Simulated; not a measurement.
Consider the energy of configuration A over configuration B. The value is E(A) − E(B).

Cell A: a periodic stack of composition Al64Si72 with a defect in the silicon that cell B lacks (near one interface, two bonded Si atoms are turned far off their diamond sites), 2.43 g/cm³, strained in plane, with a, b and their angle held at those of Si (diamond, Fd-3m); spin state with PBE: run without spin, k-point mesh 4×4×2.
```
Al8Si9
1.0
   11.60359    -0.00003    -0.01679
   -5.80182    10.04897    -0.02569
   -0.03221    -0.07553    21.97668
Si Al
72 64
Direct
  0.06534   0.03975   0.99031
  0.16588   0.25477   0.03444
  0.16015   0.24851   0.14195
  0.28005   0.14423   0.17569
  0.28056   0.14402   0.28310
  0.05780   0.03374   0.31705
  0.05924   0.03504   0.42400
  0.17237   0.25681   0.46276
  0.06143   0.36934   0.99259
  0.17135   0.59294   0.03225
  0.16913   0.58945   0.13984
  0.27393   0.47072   0.17395
  0.28031   0.47642   0.28185
  0.05911   0.36873   0.32026
  0.05975   0.36947   0.42886
  0.17454   0.59361   0.46719
  0.05816   0.70278   0.99232
  0.16916   0.92422   0.03202
  0.16843   0.92172   0.14030
  0.28178   0.81234   0.17554
  0.28068   0.81081   0.28307
  0.05889   0.70084   0.31915
  0.05936   0.70090   0.42719
  0.17196   0.92594   0.46117
  0.38793   0.03982   0.99028
  0.50298   0.25501   0.03415
  0.50360   0.24849   0.14165
  0.61889   0.14875   0.17881
  0.61655   0.14573   0.28544
  0.39306   0.03369   0.31780
  0.39423   0.03500   0.42505
  0.50242   0.25687   0.46383
  0.39714   0.38073   0.01820
  0.55533   0.69636   0.06966
  0.45540   0.49610   0.11590
  0.61208   0.47050   0.17391
  0.61276   0.47621   0.28187
  0.39215   0.36721   0.31804
  0.39414   0.37001   0.42572
  0.50535   0.59256   0.46707
  0.40075   0.71273   0.00389
  0.50271   0.93807   0.03310
  0.50345   0.93407   0.14051
  0.61999   0.82474   0.16375
  0.61039   0.80441   0.27454
  0.39313   0.69943   0.31665
  0.39400   0.70177   0.42574
  0.50430   0.92334   0.46583
  0.72596   0.03859   0.99637
  0.83851   0.26337   0.03076
  0.83738   0.26007   0.13944
  0.94510   0.14872   0.17861
  0.94550   0.14560   0.28521
  0.72153   0.02642   0.31701
  0.72513   0.03235   0.42581
  0.83641   0.25367   0.46735
  0.72147   0.36938   0.99210
  0.83527   0.59293   0.03188
  0.83502   0.58940   0.13951
  0.94798   0.48108   0.17650
  0.94736   0.47854   0.28405
  0.72648   0.36862   0.32089
  0.72746   0.36937   0.42982
  0.83756   0.59408   0.46723
  0.72522   0.71266   0.00361
  0.84899   0.93792   0.03294
  0.84558   0.93402   0.14038
  0.94591   0.81220   0.17531
  0.94662   0.81062   0.28282
  0.72312   0.69931   0.31645
  0.72560   0.70164   0.42541
  0.83845   0.92387   0.46434
  0.92943   0.95736   0.57333
  0.01652   0.12606   0.67961
  0.10067   0.04444   0.78604
  0.93420   0.95947   0.88752
  0.93030   0.21014   0.57275
  0.01781   0.37558   0.68038
  0.10115   0.29478   0.78519
  0.93610   0.21249   0.88927
  0.93206   0.45888   0.57748
  0.01757   0.62872   0.68033
  0.10281   0.54475   0.78202
  0.93525   0.46129   0.88522
  0.93064   0.70758   0.57350
  0.01609   0.87648   0.67946
  0.10077   0.79386   0.78513
  0.93602   0.71172   0.88857
  0.18162   0.95861   0.57343
  0.26618   0.12624   0.68058
  0.35132   0.04423   0.78583
  0.18600   0.96278   0.89060
  0.18130   0.20816   0.57367
  0.26522   0.37548   0.67803
  0.35260   0.29776   0.78547
  0.18523   0.20782   0.89098
  0.18251   0.46085   0.57169
  0.26606   0.62505   0.67649
  0.35336   0.54397   0.78391
  0.18665   0.46043   0.88849
  0.18260   0.70781   0.57316
  0.26633   0.87645   0.67925
  0.35191   0.79216   0.78228
  0.18541   0.71139   0.88840
  0.43190   0.95719   0.57324
  0.51574   0.12623   0.67951
  0.60117   0.04282   0.78261
  0.43442   0.95886   0.88728
  0.43178   0.20818   0.57381
  0.51671   0.37565   0.67807
  0.60129   0.29468   0.78486
  0.43209   0.20760   0.89075
  0.43216   0.45976   0.57197
  0.51613   0.62539   0.67499
  0.59806   0.54404   0.78399
  0.43416   0.45840   0.90700
  0.43370   0.70767   0.56950
  0.51710   0.87673   0.67569
  0.59949   0.79138   0.78253
  0.43536   0.70811   0.89177
  0.67836   0.95446   0.56943
  0.76668   0.12670   0.67741
  0.84957   0.04314   0.78292
  0.68474   0.96015   0.88721
  0.68473   0.21041   0.57302
  0.76446   0.37590   0.68069
  0.85037   0.29272   0.78190
  0.68569   0.21223   0.88888
  0.68365   0.46035   0.57196
  0.76538   0.62518   0.67687
  0.84982   0.54489   0.78205
  0.68358   0.46052   0.88835
  0.67779   0.70742   0.56961
  0.76580   0.87650   0.67600
  0.84801   0.79230   0.78259
  0.68273   0.70850   0.89162
```

Cell B: a periodic stack of composition Al64Si72, 2.41 g/cm³, strained in plane, with a, b and their angle held at those of Si (diamond, Fd-3m); spin state with PBE: run without spin, k-point mesh 4×4×2.
```
CELL_PARAMETERS angstrom
     11.60360     0.00000     0.00000
     -5.80180    10.04901     0.00000
      0.00000     0.00000    22.11052
ATOMIC_POSITIONS crystal
  Si 0.00000 0.00000 0.00095
  Si 0.11169 0.22338 0.03634
  Si 0.11162 0.22324 0.14317
  Si 0.22269 0.11135 0.17756
  Si 0.22233 0.11117 0.28476
  Si 0.00000 0.00000 0.32041
  Si 0.00000 0.00000 0.42848
  Si 0.11080 0.22159 0.46771
  Si 0.99934 0.33139 0.99544
  Si 0.11240 0.55620 0.03096
  Si 0.11206 0.55603 0.13930
  Si 0.22317 0.44634 0.17692
  Si 0.22318 0.44636 0.28435
  Si 0.00097 0.33381 0.31962
  Si 0.00115 0.33402 0.42719
  Si 0.10861 0.55430 0.46772
  Si 0.99934 0.66795 0.99544
  Si 0.11169 0.88831 0.03634
  Si 0.11162 0.88838 0.14317
  Si 0.22317 0.77683 0.17692
  Si 0.22318 0.77682 0.28435
  Si 0.00097 0.66716 0.31962
  Si 0.00115 0.66712 0.42719
  Si 0.11080 0.88920 0.46771
  Si 0.33205 0.00066 0.99544
  Si 0.44480 0.22240 0.03355
  Si 0.44480 0.22240 0.14126
  Si 0.55481 0.10961 0.17593
  Si 0.55476 0.10953 0.28320
  Si 0.33284 0.99903 0.31962
  Si 0.33288 0.99885 0.42719
  Si 0.44642 0.22321 0.46183
  Si 0.33205 0.33139 0.99544
  Si 0.44380 0.55620 0.03096
  Si 0.44397 0.55603 0.13930
  Si 0.55481 0.44519 0.17593
  Si 0.55476 0.44524 0.28320
  Si 0.33284 0.33381 0.31962
  Si 0.33288 0.33402 0.42719
  Si 0.44570 0.55430 0.46772
  Si 0.33333 0.66667 0.98927
  Si 0.44380 0.88760 0.03096
  Si 0.44397 0.88794 0.13930
  Si 0.55366 0.77683 0.17692
  Si 0.55364 0.77682 0.28435
  Si 0.33333 0.66667 0.32283
  Si 0.33333 0.66667 0.43164
  Si 0.44570 0.89139 0.46772
  Si 0.66861 0.00066 0.99544
  Si 0.77760 0.22240 0.03355
  Si 0.77760 0.22240 0.14126
  Si 0.88865 0.11135 0.17756
  Si 0.88883 0.11117 0.28476
  Si 0.66619 0.99903 0.31962
  Si 0.66598 0.99885 0.42719
  Si 0.77679 0.22321 0.46183
  Si 0.66667 0.33333 0.99275
  Si 0.77760 0.55520 0.03355
  Si 0.77760 0.55520 0.14126
  Si 0.89039 0.44519 0.17593
  Si 0.89047 0.44524 0.28320
  Si 0.66667 0.33333 0.31601
  Si 0.66667 0.33333 0.42232
  Si 0.77679 0.55358 0.46183
  Si 0.66861 0.66795 0.99544
  Si 0.77662 0.88831 0.03634
  Si 0.77676 0.88838 0.14317
  Si 0.88865 0.77731 0.17756
  Si 0.88883 0.77767 0.28476
  Si 0.66619 0.66716 0.31962
  Si 0.66598 0.66712 0.42719
  Si 0.77841 0.88920 0.46771
  Al 0.00000 0.00000 0.57068
  Al 0.08376 0.16751 0.67543
  Al 0.16610 0.08305 0.78175
  Al 0.00000 0.00000 0.88830
  Al 0.00097 0.24790 0.57204
  Al 0.08240 0.41641 0.67867
  Al 0.16598 0.33195 0.78161
  Al 0.99941 0.25085 0.88752
  Al 0.00139 0.50069 0.57394
  Al 0.08240 0.66599 0.67867
  Al 0.16587 0.58294 0.78195
  Al 0.99812 0.49906 0.88930
  Al 0.00097 0.75307 0.57204
  Al 0.08376 0.91624 0.67543
  Al 0.16598 0.83402 0.78161
  Al 0.99941 0.74856 0.88752
  Al 0.24693 0.99903 0.57204
  Al 0.33427 0.16714 0.67765
  Al 0.41604 0.08274 0.78432
  Al 0.25144 0.00059 0.88752
  Al 0.24693 0.24790 0.57204
  Al 0.33401 0.41641 0.67867
  Al 0.41604 0.33329 0.78432
  Al 0.25144 0.25085 0.88752
  Al 0.25054 0.50108 0.57508
  Al 0.33333 0.66667 0.68100
  Al 0.41706 0.58294 0.78195
  Al 0.25065 0.50131 0.88610
  Al 0.25054 0.74946 0.57508
  Al 0.33401 0.91760 0.67867
  Al 0.41706 0.83413 0.78195
  Al 0.25065 0.74935 0.88610
  Al 0.49931 0.99861 0.57394
  Al 0.58367 0.16735 0.67933
  Al 0.66671 0.08274 0.78432
  Al 0.50094 0.00188 0.88930
  Al 0.49838 0.24919 0.57297
  Al 0.58367 0.41633 0.67933
  Al 0.66667 0.33333 0.78612
  Al 0.50335 0.25168 0.88986
  Al 0.49931 0.50069 0.57394
  Al 0.58359 0.66599 0.67867
  Al 0.66671 0.58396 0.78432
  Al 0.50094 0.49906 0.88930
  Al 0.49892 0.74946 0.57508
  Al 0.58359 0.91760 0.67867
  Al 0.66805 0.83402 0.78161
  Al 0.49869 0.74935 0.88610
  Al 0.75210 0.99903 0.57204
  Al 0.83286 0.16714 0.67765
  Al 0.91695 0.08305 0.78175
  Al 0.74915 0.00059 0.88752
  Al 0.75081 0.24919 0.57297
  Al 0.83265 0.41633 0.67933
  Al 0.91726 0.33329 0.78432
  Al 0.74832 0.25168 0.88986
  Al 0.75081 0.50162 0.57297
  Al 0.83286 0.66573 0.67765
  Al 0.91726 0.58396 0.78432
  Al 0.74832 0.49665 0.88986
  Al 0.75210 0.75307 0.57204
  Al 0.83249 0.91624 0.67543
  Al 0.91695 0.83390 0.78175
  Al 0.74915 0.74856 0.88752
```

All numbers come from an electronic-structure code, plane waves with PAW, the program's default PAW set, cutoff 420 eV, 500 eV for r2SCAN. The structures are at rest with PBE, within the held lattices; other levels are single points on them. Neutral cells; Fermi-Dirac smearing of at most 0.10 eV in the solids, energies taken to zero width. The lattices are those relaxed with PBE or held as stated, so at other levels the solids can be strained, which adds to the spread. Larger cells are relaxed from a start prepared with the learned potential CHGNet, on a coarser mesh till forces fall under 0.03 eV/Å, which some starts already meet. A dispersion term (D3(BJ), or D4 for r2SCAN) was computed beside these levels and is taken off wherever the name lacks it. The PAW files were made for PBE and serve at the other functionals too. Space groups of crystals are read within 0.01 Å. Nuclei at rest; no vibrational terms. Cells are local rest points, mostly with their start's symmetry. No correction for cell size. Cell B has symmetry P3m1 within 0.02 Å and got no random move, so less symmetric positions, which may lie lower, weren't tried.

Q: What value does PBE give?

A: 2.00 eV for A less B, so B lies lower.

Q: List the value at the remaining levels and say how far they part.

A: 
```tsv
Method	value (eV)	less PBE
r2SCAN	2.21	0.21
```

The levels shown span 0.21 eV, from PBE (2.00) to r2SCAN (2.21).
